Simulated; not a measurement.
We consider P₃N₅ (C2/c, No. 15; cell taken from a computed entry), described by PBEsol (plane waves, PAW).

Settings: plane-wave cutoff 520 eV, 8×8×4 k mesh (along the axes of the cell as run), Fermi–Dirac smearing 0.01 eV, scalar-relativistic PAW data made under PBE.

Cell (relaxed at this level):

Space group C2/c (No. 15); a = 8.162 Å, b = 5.870 Å, c = 9.215 Å, α = γ = 90.00°, β = 115.80°

```
atom  site  symmetry       x       y       z
----  ----  --------  ------  ------  ------
P       4e         2  0.0000  0.4822  0.2500
P       8f         1  0.1346  0.2041  0.0557
N       8f         1  0.3554  0.1441  0.0995
N       8f         1  0.1334  0.3616  0.1928
N       4a        -1  0.0000  0.0000  0.0000
```
(The calculation used a cell of 16 atoms; values per cell refer to that cell.)

Predict the band gap, smallest direct gap on the k points sampled and Γ–Γ gap.


band gap: 3.53 eV (indirect)
smallest direct gap on the k points sampled: 3.79 eV
Γ–Γ gap: 4.26 eV

Measured, for comparison: band gap 5.87 ± 0.2 eV (temperature not stated, no zero-point or thermal correction, soft X-ray emission and absorption; as tabulated in Tolhurst et al. (2016), doi:10.1002/chem.201601149). Computed (rounded) less measured: band gap -2.34 eV.

Static lattice: no zero-point or thermal effects.

The program is an electronic-structure code.
